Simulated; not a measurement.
Start of a relaxation of fcc Pb (1 1 0) on zinc-blende BN (1 1 0) (film strained to the substrate, started from cuts of the bulks and a machine-learned relaxation; slabs B24N24 and Pb6, which can lie off the formulas), prepared with a machine-learned potential:

```
CELL_PARAMETERS angstrom
      5.12629     0.00000     0.00007
      0.00000     3.62484     0.00449
      2.13624    -1.17483    27.88992
ATOMIC_POSITIONS crystal
  B  0.08644 0.03714 0.09101
  B  0.58645 0.03746 0.09104
  B  0.35148 0.57128 0.05310
  B  0.85288 0.57156 0.05316
  B  0.54804 0.06354 0.18356
  B  0.04805 0.06356 0.18355
  B  0.81691 0.55326 0.13824
  B  0.31681 0.55329 0.13823
  B  0.00979 0.09348 0.27544
  B  0.50979 0.09349 0.27544
  B  0.27888 0.57920 0.22961
  B  0.77889 0.57920 0.22961
  B  0.47150 0.12241 0.36722
  B  0.97150 0.12241 0.36722
  B  0.74064 0.60791 0.32138
  B  0.24064 0.60791 0.32138
  B  0.93324 0.15381 0.45860
  B  0.43329 0.15375 0.45858
  B  0.20225 0.63563 0.41328
  B  0.70226 0.63564 0.41327
  B  0.39773 0.22491 0.54369
  B  0.89745 0.22493 0.54371
  B  0.66331 0.66730 0.50583
  B  0.16360 0.66732 0.50583
  N  0.60498 0.75860 0.04630
  N  0.10503 0.75889 0.04625
  N  0.33620 0.28309 0.09154
  N  0.83626 0.28310 0.09155
  N  0.06696 0.80254 0.13799
  N  0.56697 0.80253 0.13800
  N  0.79794 0.31543 0.18382
  N  0.29793 0.31544 0.18382
  N  0.52884 0.82902 0.22969
  N  0.02885 0.82903 0.22969
  N  0.25977 0.34338 0.27550
  N  0.75977 0.34338 0.27550
  N  0.99067 0.85777 0.32132
  N  0.49066 0.85777 0.32131
  N  0.72155 0.37217 0.36711
  N  0.22154 0.37217 0.36712
  N  0.45238 0.88733 0.41298
  N  0.95238 0.88737 0.41299
  N  0.18317 0.40313 0.45881
  N  0.68320 0.40313 0.45879
  N  0.91368 0.91276 0.50529
  N  0.41369 0.91282 0.50522
  N  0.64465 0.41660 0.55051
  N  0.14482 0.41662 0.55055
  Pb 0.79863 0.36542 0.69809
  Pb 0.31478 0.84499 0.66241
  Pb 0.74238 0.48814 0.82291
  Pb 0.26227 0.98627 0.77537
  Pb 0.69912 0.35143 0.93596
  Pb 0.21310 0.85206 0.90000
```

Calculation: PBE (plane waves to 420 eV, PAW). No spin–orbit coupling; the runs are not spin-polarised. Its k-point mesh 5×7×1, Fermi–Dirac width 0.05 eV.

Held fixed: cell quantities a, b, gamma; free forces relaxed under 0.04 eV/Å.

### Question
What does it relax into, and how much energy is released?

### Answer
The energy falls by 0.363 eV, and the end has space group P1.

```
CELL_PARAMETERS angstrom
      5.12629     0.00004    -0.00462
      0.00002     3.62448     0.05077
      2.11070    -0.81953    28.65481
ATOMIC_POSITIONS crystal
  B  0.07756 0.11506 0.09522
  B  0.57745 0.11543 0.09535
  B  0.34131 0.66093 0.06008
  B  0.84239 0.65938 0.05994
  B  0.54047 0.12353 0.18643
  B  0.04044 0.12347 0.18643
  B  0.80851 0.62062 0.14223
  B  0.30835 0.62065 0.14224
  B  0.00405 0.13438 0.27596
  B  0.50405 0.13438 0.27596
  B  0.27222 0.62935 0.23127
  B  0.77223 0.62936 0.23127
  B  0.46768 0.14513 0.36537
  B  0.96768 0.14513 0.36537
  B  0.73586 0.63964 0.32068
  B  0.23586 0.63965 0.32068
  B  0.93147 0.15729 0.45440
  B  0.43147 0.15730 0.45440
  B  0.19945 0.64981 0.41021
  B  0.69944 0.64981 0.41021
  B  0.39801 0.21527 0.53660
  B  0.89807 0.21718 0.53653
  B  0.66243 0.66289 0.50137
  B  0.16229 0.66288 0.50138
  N  0.59492 0.84348 0.05248
  N  0.09490 0.84324 0.05246
  N  0.32725 0.35896 0.09605
  N  0.82715 0.35874 0.09608
  N  0.05856 0.86962 0.14189
  N  0.55858 0.86958 0.14188
  N  0.79044 0.37361 0.18647
  N  0.29044 0.37361 0.18646
  N  0.52222 0.87926 0.23127
  N  0.02222 0.87926 0.23128
  N  0.25406 0.38443 0.27594
  N  0.75405 0.38443 0.27594
  N  0.98585 0.88970 0.32070
  N  0.48585 0.88970 0.32069
  N  0.71769 0.39503 0.36536
  N  0.21768 0.39503 0.36536
  N  0.44946 0.89992 0.41017
  N  0.94946 0.89991 0.41017
  N  0.18132 0.40635 0.45476
  N  0.68132 0.40635 0.45476
  N  0.91267 0.90648 0.50060
  N  0.41270 0.90613 0.50054
  N  0.64485 0.40083 0.54420
  N  0.14502 0.40084 0.54420
  Pb 0.83344 0.11044 0.70470
  Pb 0.35330 0.60148 0.65679
  Pb 0.78665 0.11284 0.82411
  Pb 0.30610 0.60916 0.77551
  Pb 0.73813 0.10335 0.94283
  Pb 0.25903 0.61251 0.89518
```
